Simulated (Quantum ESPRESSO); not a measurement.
Variants of one calculation on Ta5As4 (I4/m, 9 atoms in the cell)

```xyz
9
Lattice="-4.9205 4.9205 1.7248 4.9205 -4.9205 1.7248 4.9205 4.9205 -1.7248" Properties=species:S:1:pos:R:3 pbc="T T T"
Ta     3.0056     6.2166     0.0000
Ta     1.9149    -1.2962     1.7248
Ta     3.6243     3.0056     0.0000
Ta     1.2962     1.9149     1.7248
Ta     0.0000     0.0000     0.0000
As     0.5144     7.0567     0.0000
As     4.4061    -2.1362     1.7248
As     2.7843     0.5144     0.0000
As     2.1362     4.4061     1.7248
```

Base run A: PBEsol, SSSP 1.1.2 efficiency (PBE) pseudopotentials (Quantum ESPRESSO), self-consistent single point.

Its settings: ecutwfc = 40 Ry; ecutrho = 320 Ry; occupations = smearing; smearing = gauss; degauss = 0.0147 Ry; input_dft = pbesol; potentials = {Ta: Ta_pbe_v1.uspp.F.UPF, As: As.pbe-n-rrkjus_psl.0.2.UPF}; K_POINTS = automatic 7 7 7 0 0 0; conv_thr = 1e-10 Ry; mixing_beta = 0.3.

The starting cell comes from a database of computed structures (which also holds hypothetical and non-ambient phases and stackings), without a prior relaxation at this level. Spin polarisation is off; with an odd number of electrons in the cell that forces a metal, and a magnetic state may lie lower. In the base run, with a pressure of about -4 GPa the cell is away from its equilibrium volume at this level.

ΔF is the free energy per atom less that of run A. A dash stands where there is no value to compare (another energy zero or no entropy term, no result, no spin, no clean gap, or a mesh too coarse for one). Total energies depend on the potentials, the functional and any Hubbard or dispersion term, so they are compared only between runs that share all of them.

Runs:
- B: occupations: smearing → tetrahedra_opt; smearing: gauss → default; degauss: 0.0147 Ry → default
- C: ecutrho: 320 Ry → 120 Ry
- D: vdw_corr: default → grimme-d3; dftd3_version: default → 4; dftd3_threebody: default → false [PBEsol-D3(BJ)]
- E: ecutwfc: 40 Ry → 85 Ry; ecutrho: 320 Ry → default; input_dft: pbesol → default; pseudopotentials: {Ta: Ta_pbe_v1.uspp.F.UPF, As: As.pbe-n-rrkjus_psl.0.2.UPF} → {Ta: Ta.upf, As: As.upf} [still PBEsol, now with PseudoDojo fully relativistic norm-conserving pseudopotentials, but spin–orbit coupling left off]
- F: K_POINTS: automatic 7 7 7 0 0 0 → automatic 4 4 4 0 0 0
- G: lattice scaled by 1.03; ecutwfc: 40 Ry → 24 Ry; ecutrho: 320 Ry → 192 Ry
- H: input_dft: pbesol → vdw-df-cx [vdW-DF-cx]
- I: mixing_ndim: default → 20

| run | ΔF (meV/atom) | pressure (GPa) | largest force (eV/Å) | k-points | valence electrons |
|---|---|---|---|---|---|
| A | 0.00 | -3.75 | 0.132 | 52 | 85 |
| B | 5.3 | -3.74 | 0.133 | 52 | 85 |
| C | 0.18 | -3.75 | 0.131 | 52 | 85 |
| D | – | -8.84 | 0.121 | 52 | 85 |
| E | – | -3.53 | 0.081 | 52 | 125 |
| F | 9.5 | -3.65 | 0.209 | 14 | 85 |
| G | 193.1 | -18.42 | 0.637 | 52 | 85 |
| H | – | -3.04 | 0.202 | 52 | 85 |
| I | 0.00 | -3.75 | 0.132 | 52 | 85 |

Run F against A: The free energy goes up by 9.5 meV/atom, the pressure stays near -3.65 GPa while the zz stress (positive for compression) goes from -4.49 to -3.76 GPa and the largest force goes from 0.132 to 0.209 eV/Å.

Run H against A: The pressure goes from -3.75 to -3.04 GPa and the largest force goes from 0.132 to 0.202 eV/Å.

Run G against A: The free energy rises by 193 meV/atom, the pressure goes from -3.75 to -18.42 GPa and the largest force goes from 0.132 to 0.637 eV/Å. The lattice is stretched and the cutoff lowered to 24 Ry at once, so these changes mix strain with the error of a smaller basis and the rise isn't the strain energy alone.
